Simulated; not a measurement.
Step 5 of the relaxation of O interstitial in beta Ga2O3, charge −2: positions (Å) and forces (eV/Å). All values below come from PBE, PAW (plane waves to 420 eV). 2×2×2 shifted k-points, no spin polarisation. The relaxation began from host sites, with small random moves. Other starts of this defect can end lower.

```
121
Lattice="12.4550 0.0000 0.0019 0.0000 9.2503 0.0000 -2.7845 0.0000 11.4200" Properties=species:S:1:pos:R:3:forces:R:3 pbc="T T T"
Ga     0.0192     0.0081     4.5283   -0.2401   -0.0291    0.0868
Ga     1.5775     1.5398     1.7825   -0.2164   -0.0009    0.0160
Ga     3.3413     0.0034     3.9165   -0.5138   -0.0085   -0.0394
Ga     4.9958     1.3895     1.0604   -1.6616    1.1930    1.3470
Ga     6.2275     1.5414     4.5642    0.2188    0.3335    0.1007
Ga     7.6055     0.1310     1.6398    0.5896   -0.7569    0.6781
Ga     9.4954     1.5462     3.8986    0.2897   -0.0955    0.2888
Ga    11.0063     0.0170     1.1862    0.2080   -0.0657    0.1553
O     -0.9989     1.5425     4.2424    0.0396   -0.0186   -0.0236
O      1.8422    -0.0153     0.6217    0.2124    0.0266    0.0295
O      1.3715     0.0022     3.2199    0.2129    0.0303   -0.0976
O      3.4883     1.5409     2.4575    0.1958   -0.1834   -0.1267
O      2.8903     1.5688     5.0694    0.1131   -0.0986   -0.0268
O      5.6834    -0.1844     2.1654    0.2752    0.6357   -0.9078
O      5.1899     0.0259     4.5127   -0.0562    0.0003   -0.1268
O      8.4787     1.6727     0.6494   -0.8218   -0.5931   -0.4859
O      7.5899     1.5790     3.2468   -0.1404   -0.0713   -0.4239
O      9.6411    -0.0031     2.4916    0.0005    0.0769   -0.1015
O      9.1879     0.0120     5.0986   -0.1132    0.0340   -0.1264
O     12.0412     1.5429     1.4758   -0.0832   -0.0334   -0.0485
Ga    -1.3461     0.0170    10.2310   -0.1888   -0.0787   -0.1347
Ga     0.1725     1.5443     7.5211   -0.2805   -0.0609   -0.2699
Ga     2.0640     0.1295     9.7729   -0.5691   -0.7935   -0.6624
Ga     3.4414     1.5443     6.8521   -0.2510    0.3024   -0.0329
Ga     4.6908     1.4050    10.3662    1.7180    1.1452   -1.4203
Ga     6.3320     0.0053     7.5000    0.4729   -0.0292    0.0348
Ga     8.0879     1.5418     9.6321    0.2602   -0.0063    0.0211
Ga     9.6514     0.0089     6.8931    0.2238   -0.0247   -0.0924
O     -2.3769     1.5436     9.9438    0.0994   -0.0050    0.0455
O      0.4851     0.0101     6.3247    0.1002    0.0410    0.1085
O      0.0280    -0.0041     8.9333    0.0106    0.0750    0.1175
O      2.0730     1.5836     8.1781    0.2548   -0.0896    0.2955
O      1.2340     1.6661    10.7753    0.6979   -0.6487    0.4531
O      4.4743     0.0266     6.9270    0.0370    0.0040    0.0384
O      3.9802    -0.1826     9.2617   -0.3841    0.7628    0.8545
O      6.7771     1.5690     6.3486   -0.1137   -0.0801    0.0208
O      6.1916     1.5394     8.9553   -0.3434   -0.1380    0.1983
O      8.2982     0.0036     8.2002   -0.1921    0.0139    0.0692
O      7.8242    -0.0129    10.7953   -0.2029    0.0127   -0.0310
O     10.6685     1.5442     7.1829   -0.0128   -0.0459    0.0280
Ga     0.0109     3.0822     4.5244   -0.2204    0.0022    0.0766
Ga     1.5147     4.6227     1.7974   -0.2221    0.0244    0.0374
Ga     3.3094     3.0611     3.8749   -0.1674    0.2225    0.0580
Ga     4.8285     4.5705     1.1678   -0.3992    0.2920    0.0306
Ga     6.2371     4.6342     4.5346    0.1419    0.0650    0.1510
Ga     7.7845     3.0762     1.7590    0.2415    0.8073    0.5344
Ga     9.5179     4.6304     3.9177    0.1478    0.0438    0.2310
Ga    11.0046     3.0632     1.1759    0.3827    0.1527    0.0276
O     -0.9905     4.6287     4.2557    0.0234   -0.0330   -0.0515
O      1.8434     3.1001     0.6303    0.0675   -0.0621   -0.0659
O      1.3567     3.0888     3.2117    0.2666   -0.0600   -0.1213
O      3.4424     4.6122     2.4813    0.2054   -0.0466   -0.1060
O      2.9491     4.6185     5.0798    0.0742   -0.0103   -0.0006
O      5.8430     3.0621     1.4552    0.1446   -0.4988   -0.0481
O      5.2383     3.0911     4.2586   -0.0216   -0.1006   -0.0548
O      8.1489     4.6564     0.6253   -0.1785   -0.0852   -0.0910
O      7.6110     4.6242     3.2340   -0.1146    0.0085   -0.1259
O      9.7154     3.1295     2.5506   -0.2332   -0.1327   -0.1861
O      9.1920     3.0856     5.1079   -0.1096   -0.0221   -0.1379
O     12.0195     4.6179     1.4627   -0.0183   -0.0414   -0.0011
Ga    -1.3439     3.0682    10.2398   -0.3665    0.1132    0.0334
Ga     0.1492     4.6292     7.5071   -0.1264    0.0373   -0.2485
Ga     1.8943     3.0773     9.6552   -0.2736    0.7987   -0.4950
Ga     3.4308     4.6358     6.8819   -0.1245    0.0543   -0.1601
Ga     4.8427     4.5797    10.2535    0.4289    0.2607   -0.0455
Ga     6.3590     3.0656     7.5396    0.1917    0.2062   -0.0653
Ga     8.1516     4.6254     9.6217    0.1993    0.0241   -0.0340
Ga     9.6598     3.0823     6.8982    0.1761    0.0092   -0.1063
O     -2.3542     4.6216     9.9544    0.0252   -0.0308    0.0015
O      0.4789     3.0860     6.3145    0.0980   -0.0247    0.1648
O     -0.0435     3.1276     8.8775    0.2255   -0.1282    0.1675
O      2.0598     4.6260     8.1848    0.0993   -0.0031    0.1461
O      1.5277     4.6532    10.7943    0.1666   -0.0832    0.0826
O      4.4299     3.0925     7.1643   -0.0025   -0.0948    0.0432
O      3.8319     3.0673     9.9650   -0.0705   -0.4867    0.0561
O      6.7179     4.6215     6.3367   -0.0675   -0.0169    0.0142
O      6.2256     4.6194     8.9342   -0.2116   -0.0786    0.1318
O      8.3106     3.0901     8.2078   -0.2471   -0.0393    0.0972
O      7.8254     3.1016    10.7872   -0.0695   -0.0414    0.0046
O     10.6582     4.6287     7.1686    0.0103   -0.0046    0.0590
Ga    -0.0028     6.1749     4.5421   -0.2278    0.0193    0.0751
Ga     1.5197     7.7089     1.8045   -0.2338   -0.0293    0.0190
Ga     3.2857     6.1706     3.9195   -0.1636   -0.1022    0.1017
Ga     4.8704     7.7209     1.2350   -0.4380   -0.8393    0.2187
Ga     6.2206     7.7426     4.5180    0.4105   -0.3428    0.0510
Ga     7.7424     6.2005     1.7914    0.1424   -0.1162    0.3795
Ga     9.4944     7.7311     3.8853    0.1519   -0.0023    0.2051
Ga    11.0369     6.1683     1.1706    0.2326   -0.0476    0.0473
O     -0.9988     7.7202     4.2433    0.0837    0.0514   -0.0206
O      1.8484     6.1671     0.6308    0.1024    0.0413    0.0006
O      1.3371     6.1428     3.2238    0.2236    0.0325   -0.0812
O      3.3971     7.6574     2.5021    0.3366    0.1255   -0.1637
O      2.9067     7.6939     5.0961    0.1264    0.1322   -0.0151
O      5.8062     6.1193     1.4938    0.0221    0.0508   -0.1295
O      5.2322     6.1746     4.2491   -0.0382    0.1312   -0.0184
O      8.0077     7.7397     0.6010   -0.0493    0.3194   -0.3780
O      7.6272     7.6747     3.2496   -0.2209   -0.2145    0.1038
O      9.6880     6.1761     2.4811   -0.2454    0.0422   -0.1331
O      9.2210     6.1738     5.0879   -0.1080   -0.0074   -0.0794
O     12.0247     7.7173     1.4755   -0.0393    0.0362   -0.0310
Ga    -1.3697     6.1704    10.2489   -0.2433   -0.0512   -0.0251
Ga     0.1761     7.7300     7.5344   -0.1831   -0.0141   -0.1990
Ga     1.9268     6.1995     9.6306   -0.1203   -0.1371   -0.3574
Ga     3.4444     7.7415     6.9004   -0.3564   -0.3103   -0.0520
Ga     4.7913     7.7293    10.1865    0.5715   -0.8913    0.0162
Ga     6.3822     6.1743     7.4995    0.1539   -0.1060   -0.0987
Ga     8.1446     7.7103     9.6157    0.2048   -0.0305   -0.0135
Ga     9.6723     6.1776     6.8826    0.1957   -0.0230   -0.1178
O     -2.3610     7.7162     9.9431    0.0605    0.0440    0.0370
O      0.4538     6.1720     6.3346    0.0856   -0.0048    0.1062
O     -0.0182     6.1755     8.9419    0.2437    0.0466    0.1396
O      2.0403     7.6711     8.1729    0.2216   -0.1816   -0.0719
O      1.6758     7.7328    10.8336   -0.0122    0.4380    0.0987
O      4.4364     6.1753     7.1679    0.0075    0.1338    0.0175
O      3.8649     6.1245     9.9272   -0.0478    0.0553    0.1275
O      6.7596     7.6944     6.3227   -0.1163    0.1391    0.0203
O      6.2668     7.6646     8.9177   -0.3182    0.0993    0.1680
O      8.3285     6.1459     8.1963   -0.2094    0.0314    0.0772
O      7.8168     6.1679    10.7893   -0.0991    0.0427   -0.0151
O     10.6664     7.7202     7.1827   -0.0139    0.0755    0.0259
O      6.2509     0.5898     0.0085   -0.0103   -0.3636    0.1516
```

The cell's energy here lies 1.63 eV above the relaxed end, reached after 16 steps.
